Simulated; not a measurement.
**The (221) surface of rock-salt SrO in its 1x1 cell (cut with top plane O + Sr, bottom plane O + Sr), outermost plane spacing 0.87 Å in the ideal cut**

Level of theory: PBE (plane waves to 420 eV, PAW).

Set-up: 28 atoms, O14Sr14, 11.3 Å thick at the start; mesh 7x3x1; 0.025 eV smearing; dipole correction on; all atoms relaxed; start symmetry kept, larger cells not searched; no spin, no spin-orbit, no U.

```
Quantity                                                                              Result
-------------------------------------------------------------------  -----------------------
surface energy (mean of both faces)                                               1.42 J/m^2
surface energy before relaxation                                                   2.59 J/m²
ionisation potential (bulk valence edge below the top vacuum level)                  3.37 eV
electron affinity (the ionisation potential less the bulk band gap)                 0.043 eV
energy released by relaxation                                                        5.88 eV
cost                                                                 roughly 23 core-minutes
```
